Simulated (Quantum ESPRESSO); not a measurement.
A working Quantum ESPRESSO input for a (110) slab of Pb (cut from a parent of space group no. 225; 8 atoms in the cell) (DFT, revPBE, plane waves, GBRV 1.5 ultrasoft (PBE) pseudopotentials):

```fortran
&control
    calculation = 'scf',
    prefix = 'Pb',
    outdir = './out',
    pseudo_dir = './',
    tprnfor = .true.,
    tstress = .true.,
/
&system
    ibrav = 0,
    nat = 8,
    ntyp = 1,
    ecutwfc = 40,
    ecutrho = 200,
    occupations = 'smearing',
    smearing = 'methfessel-paxton',
    degauss = 0.0036749,
    input_dft = 'revpbe',
/
&electrons
    conv_thr = 1.0d-10,
    mixing_beta = 0.3,
    mixing_mode = 'local-TF',
/
ATOMIC_SPECIES
Pb   207.2000  pb_pbe_v1.uspp.F.UPF
CELL_PARAMETERS bohr
   9.3467762747     0.0000000000     0.0000000000
   0.0000000000    13.2183394445     0.0000000000
   0.0000000000     0.0000000000    28.8980698430
ATOMIC_POSITIONS crystal
Pb    0.0000000000    0.8035710000    0.4423240000
Pb    0.5000000000    0.5535710000    0.3269640000
Pb    0.5000000000    0.0535710000    0.3269640000
Pb    0.0000000000    0.3035710000    0.4423240000
Pb    0.0000000000    0.3035710000    0.6730360000
Pb    0.5000000000    0.0535710000    0.5576760000
Pb    0.5000000000    0.5535710000    0.5576760000
Pb    0.0000000000    0.8035710000    0.6730360000
K_POINTS automatic
5 3 1  0 0 0
```

The run converged in 18 iterations: free energy E − TS -17872.4617 eV; Fermi level (on the code's own zero) 3.47 eV; pressure averaged over the cell with its vacuum -0.22 GPa; largest force (vector length) 0.550 eV/Å. Each of these slips is then made, one at a time:

(1)
```diff
+    tot_charge = 1,
```

(2)
```diff
-    ecutwfc = 40,
-    ecutrho = 200,
+    ecutwfc = 20,
+    ecutrho = 100,
```

Problem. How does each altered input end?

Solution. 
(1) An unintended net charge. The run converged in 28 iterations without an error; against the sound input the largest force goes from 0.550 to 0.378 eV/Å.

(2) An energy in the wrong unit. The run converged in 17 iterations without an error; against the sound input the free energy goes up by 455 meV/atom and the largest force goes from 0.550 to 0.571 eV/Å.

The starting cell comes from a database of computed structures (which also holds hypothetical and non-ambient phases and stackings), without a prior relaxation at this level. The slab is cut from that crystal, and its faces are unrelaxed. Its lattice was rescaled in the plane by a random factor within 2.5 % of one.

Left out of this page: 3 runs of the series outside the window shown, repeating another row's setting, or not comparable.
